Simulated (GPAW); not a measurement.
GPAW 25.7.0, DFT, PBE, plane waves, PAW datasets of gpaw-data 1.0.1: KNbO3 (from the phase in space group 221, mp-935811) (O3KNb), 5 atoms. Basis and mesh were picked for this test and aren't claimed converged.

```json
{
 "cell": "4.03, 4.03, 4.03 Å; 90, 90, 90°",
 "task": "scf",
 "mode.name": "pw",
 "mode.ecut": "500 eV",
 "xc": "PBE",
 "k mesh": "4×4×4",
 "kpts.gamma": "true",
 "occupations.name": "fermi-dirac",
 "occupations.width": "0.001 eV",
 "convergence.density (electrons an electron)": "1e-05",
 "maxiter": "150",
 "parallel.kpt": "2",
 "parallel.band": "1",
 "parallel.domain": "1",
 "parallel.sl_auto": "false",
 "parallel.augment_grids": "true",
 "eigensolver.name": "dav (default)",
 "eigensolver.niter": "2 (default)",
 "mixer.method": "separate (default)",
 "convergence.eigenstates (eV² an electron)": "4e-08 (default)",
 "convergence.energy (eV an electron)": "0.0005 (default)",
 "k-points after symmetry": "10",
 "bands": "28",
 "electrons": "40",
 "plane_waves": "1674",
 "coarse_grid": "21*21*21",
 "symmetry_operations": "48"
}
```

Settings of this run: mixer.beta = 0.1, mixer.nmaxold = 1, mixer.weight = 50, mixer.backend = pulay; 2 ranks.

```
iteration  energy (eV)  log10 change of eigenstates  log10 change of density
---------  -----------  ---------------------------  -----------------------
2           -42.469636                        -0.90                    -0.91
3           -40.264577                        -1.21                    -1.03
4           -39.279731                        -1.50                    -1.15
5           -38.870806                        -1.86                    -1.26
6           -38.707216                        -2.26                    -1.35
7           -38.640738                        -2.70                    -1.42
8           -38.611541                        -3.15                    -1.48
9           -38.597021                        -3.59                    -1.54
10          -38.588804                        -3.97                    -1.59
11          -38.583692                        -4.25                    -1.64
12          -38.580341                        -4.47                    -1.69
13          -38.578098                        -4.63                    -1.74
14          -38.576594                        -4.76                    -1.79
15          -38.575597                        -4.87                    -1.83
…                    …                            …                        …
44          -38.574877                        -7.85                    -3.18
45          -38.574882                        -7.94                    -3.22
46          -38.574886                        -8.03                    -3.27
47          -38.574889                        -8.12                    -3.31
48          -38.574892                        -8.21                    -3.36
49          -38.574895                        -8.29                    -3.40
50          -38.574897                        -8.38                    -3.45
51          -38.574898                        -8.47                    -3.49
…                    …                            …                        …
78          -38.574907                       -10.83                    -4.70
79          -38.574907                       -10.92                    -4.75
80          -38.574907                       -11.00                    -4.79
81          -38.574907                       -11.09                    -4.83
82          -38.574907                       -11.18                    -4.88
83          -38.574907                       -11.26                    -4.92
84          -38.574907                       -11.35                    -4.97
85          -38.574907                       -11.43                    -5.01
```

It converged after 85 SCF iterations.

### Question
The cycle is slow. Which setting should be changed?

### Answer
One answer among several that fit: mixer.nmaxold = 10 (17 SCF iterations) or mixer.nmaxold = 5 (20 SCF iterations), all else kept. With more settings changed, the fewest of all runs of this system: mixer.beta = 0.6, mixer.nmaxold = 8, mixer.weight = 1 (11). The first change moves the result by: energy under 0.001 meV/atom. Counts are of single runs.
